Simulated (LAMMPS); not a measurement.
Simulation of a symmetric tilt boundary about [001] in Si (diamond structure), boundary plane (410).

Method: classical MD, pair style tersoff, file SiCGe.tersoff (SiCGe.tersoff-Si(D)-Ge) (LAMMPS).

Σ17, energy 0.88 J/m² at 0 K; heated in steps, 60 ps sampled at each, free outer surfaces; steps at which the grains lost their order are left out.

| T (K) | disordered width (Å) | disordered share in the grains |
|---|---|---|
| 844 | 3.8 | 0.00 |
| 1181 | 3.9 | 0.00 |
| 1350 | 4.0 | 0.00 |
| 1518 | [?] | 0.00 |
| 1636 | [?] | 0.01 |

Q: Fill in the missing entries.

A: 
- 1636, disordered width (Å): 4.2
- 1518, disordered width (Å): 4.1
